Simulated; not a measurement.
# Interlayer binding energy of β-phase InSe (model structure) at several levels of theory

No measured value is used here.

| level (code) | value (meV/Å²) | cell (Å³/atom) |
|---|---|---|
| LDA | 10.1 | 28.03 |
| PBE | 0.8 | 33.66 |
| PBE-D3(BJ) | 18.7 | 29.51 |
| PBE-D4 | 18.4 | 29.39 |
| rVV10 | ___ | 30.86 |
| r²SCAN | ___ | 30.86 |
| r²SCAN-D4 | ___ | 29.94 |
| r²SCAN+rVV10 | 15.2 | 29.56 |
| PBE0-D3(BJ) | 22.0 | 29.51 |

Question: Fill in the missing entries.

Answer: 
- rVV10, value (meV/Å²): 19.5
- r²SCAN, value (meV/Å²): 3.9
- r²SCAN-D4, value (meV/Å²): 12.8

Values are at the level's own equilibrium cell; PBE0-D3(BJ) at the PBE-D3(BJ) cell. The program's density-functional and Hartree–Fock values are scalar-relativistic unless marked +SOC, with PAW data made under PBE.

A model structure was made by putting elements into a prototype or built by hand; it is no filed structure, need not be a known phase, and can be a saddle point held by its symmetry.
